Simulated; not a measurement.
Consider SiSe2 (space group Ibam, No. 72; made of chains).

```
CELL_PARAMETERS angstrom
     -3.15068     4.65079     2.92779
      3.15068    -4.65079     2.92779
      3.15068     4.65079    -2.92779
ATOMIC_POSITIONS crystal
  Se 0.87171 0.79484 0.66655
  Se 0.37171 0.70516 0.07686
  Se 0.62829 0.29484 0.92314
  Se 0.12829 0.20516 0.33345
  Si 0.75000 0.75000 0.00000
  Si 0.25000 0.25000 0.00000
```

Cartesian axes are those of the cell as printed.

Calculations: unnamed code, PBEsol, PAW, cutoff 420 eV, spin-orbit coupling left out.

For the base:

```
Item                                     Value
-------------  -------------------------------
Gap character  indirect, Σ₀–Γ (11 % along) → X
```

Perturbation: biaxial strain −1.99 %, plane normal [001], relaxed out of plane (Cartesian); in-plane vectors clamped, the third vector and the atoms free.

Task: How does this affect the ratio −ε⊥/ε∥?

Result: The ratio −ε⊥/ε∥ comes out as 0.03.

Task: What does the calculation give for the energy relative to the base after the change?

Result: The energy goes up by 1.0 meV/atom.

Task: What happens to the gap character?

Result: The gap character stays the same: indirect, Σ₀–Γ (11 % along) → X.

A biaxial case was relaxed in a doubled cell and then solved in the primitive one. No phonon test of stability was made. No dispersion term is included in the PBEsol runs.
